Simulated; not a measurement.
Start from SbP in the rock salt structure (space group Fm-3m, No. 225; a = 5.634 Å; a hypothetical phase, not in the database extracts checked; relaxed with 0.1 eV smearing). Axes: x, y, z lie along the cube axes.

Method: PBE/PAW, no spin-orbit coupling.

A first run, uniaxial strain ε_xx = −1.29 %, gives secant values C11 ≈ 190 GPa and C12 ≈ 22 GPa from its stress. A second run applies biaxial strain +0.89 %, plane normal [001], relaxed out of plane.

Problem. What does linear elasticity predict for −ε⊥/ε∥ in the second run, and what does the run give?

Solution. Linear elasticity: 2 C12/C11 = 0.23. The run gives 0.23; any difference comes from nonlinear terms at these strains and numerical noise.

Whether these cells are dynamically stable was not tested. The final runs are not spin-polarised.
